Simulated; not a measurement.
A structure of Co-slab on hBN (a run towards one local minimum of the spacing) (the planes next to the gap being B/N below and Co above; layers strained to one cell; started ferromagnetic) off equilibrium:

```
CELL_PARAMETERS angstrom
      2.50882     0.00000     0.00000
     -1.25441     2.17270     0.00000
      0.00000     0.00000    27.08500
ATOMIC_POSITIONS crystal
  B  0.33333 0.66667 0.33229
  N  0.66667 0.33333 0.33229
  Co 0.66667 0.33333 0.44674
  Co 0.00000 0.00000 0.52040
  Co 0.66667 0.33333 0.59406
  Co 0.00000 0.00000 0.66771
```
Starting moments (μB, in the order of the record's atoms B N Co Co Co Co): 0.0 0.0 1.7 1.7 1.7 1.7.

Computed with PBE (plane waves to 420 eV, PAW). Scalar-relativistic, without spin–orbit coupling. Its k-point mesh 21×21×1, Fermi–Dirac width 0.05 eV. A dipole correction is on.

Q: What forces act on the atoms (eV/Å, in the order given)?

A: 
| atom | Fx | Fy | Fz |
|---|---|---|---|
| B1 | 0.000 | 0.000 | 0.175 |
| N2 | 0.000 | 0.000 | -0.208 |
| Co3 | 0.000 | 0.000 | 0.365 |
| Co4 | 0.000 | 0.000 | -0.656 |
| Co5 | 0.000 | 0.000 | 0.605 |
| Co6 | 0.000 | 0.000 | -0.281 |
